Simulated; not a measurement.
Starting geometry of a relaxation of a model of amorphous In24O36H2, as a machine-learned potential (CHGNet) left it. It is a model cell: composition and starting density were chosen by hand, and all elements were melted together. Formal charges leave 2 electrons over.

```xyz
62
Lattice="9.5140 0.0000 0.0000 0.0000 9.5140 0.0000 0.0000 0.0000 9.5140" Properties=species:S:1:pos:R:3 pbc="T T T"
In     5.3550     0.1884     8.8461
In     4.9956     3.9250     7.6116
In     5.2556     7.6715     6.4528
In     6.1981     1.4949     3.9846
In     1.4682     1.4845     9.4515
In     8.5106     4.5934     3.9573
In     1.3190     4.8203     8.9372
In     7.6784     5.5720     1.0781
In     6.7414     8.0730     2.7646
In     3.5513     9.4806     2.3711
In     8.1946     8.9825     5.6151
In     3.0079     0.9123     5.8670
In     1.6622     6.6709     5.3530
In     4.3402     6.1108     0.8481
In     7.6229     2.4917     0.5872
In     2.6093     3.5077     3.8706
In     8.1311     6.0554     6.9514
In     2.4055     7.7601     8.1625
In     5.3378     4.8982     4.4531
In     8.5457     8.4906     9.3603
In     0.4186     1.1704     2.9166
In     1.1064     7.0077     2.2740
In     0.2890     2.6522     6.6576
In     4.2232     2.9016     1.2004
O      4.0119     1.3025     3.9624
O      1.6475     8.8775     3.0164
O      1.2492     5.3485     3.6682
O      9.0578     0.9963     0.9415
O      3.9839     3.7064     5.6345
O      6.2175     2.2508     8.4363
O      4.5714     7.6493     2.3749
O      8.1619     1.3317     6.6332
O      3.9624     6.7019     4.8847
O      0.0357     3.1556     8.7937
O      2.0601     8.5642     6.1932
O      3.4592     4.0774     9.1129
O      2.0808     1.9218     7.4632
O      6.8301     3.3695     4.5701
O      2.2172     6.3949     0.6396
O      4.7357     0.1811     6.8520
O      6.8632     5.9176     3.2254
O      4.0560     4.5193     2.6337
O      1.0772     8.9147     9.1840
O      7.3945     8.0844     7.4255
O      4.4611     7.5367     8.5919
O      3.6561     0.8752     0.4487
O      8.9325     6.1311     8.9120
O      6.6605     8.8380     0.7204
O      9.1261     4.4674     5.9645
O      1.2639     2.0790     4.7433
O      1.9472     5.8893     7.2655
O      9.0410     7.0873     5.2304
O      2.0391     2.3535     1.9735
O      8.1217     0.4225     3.6651
O      5.9392     4.9209     0.1325
O      8.6082     3.8990     1.9398
O      5.9813     2.0008     1.9035
O      8.6409     7.3968     1.7997
O      6.0373     5.5954     6.5672
O      6.1901     8.7443     4.7220
H      7.3929     1.6177     7.2053
H      4.1355     7.1490     4.0000
```

Computed with PBE, scalar-relativistic without spin-orbit coupling (plane waves to 420 eV, PAW). Sampling: the zone centre alone; Fermi-Dirac width 0.02 eV; no spin polarisation. The cell is held.

Neighbours within In-In 3.12 Å, In-O 2.58 Å, In-H 2.08 Å, O-O 1.58 Å, O-H 1.16 Å, H-H 0.90 Å count as bonded. Two cations that share two anions don't count as bonded, nor two that share one unless they lie closer than In-In 3.04 Å.

Problem. What does the relaxation do?

Solution. The energy falls by 14 meV/atom in 26 steps, and the largest force component goes from 0.29 to 0.017 eV/Å. The run converged. Stress components of up to 2.4 GPa stay. Mean coordination at one set of cut-offs (metal atoms count anions alone where O, N, F or Cl are present): In 5.17 to 5.12, O 3.50 to 3.47, H 1.00 to 1.00.

Problem. Which 12 atoms move most, and how (Å, apart from the cell's own change and a common shift)?

Solution. 
```csv
atom,dx,dy,dz
O60,0.53,-1.16,0.53
O52,0.38,0.61,1.00
O48,-0.14,-1.15,0.23
O50,-0.80,0.48,-0.48
O44,-0.07,0.57,0.58
O35,0.77,-0.09,-0.11
O40,0.59,0.09,-0.39
In16,-0.47,-0.01,-0.53
In14,0.22,0.63,-0.11
O36,-0.34,-0.51,-0.06
O37,-0.24,-0.37,-0.42
In12,0.50,0.25,-0.01
```
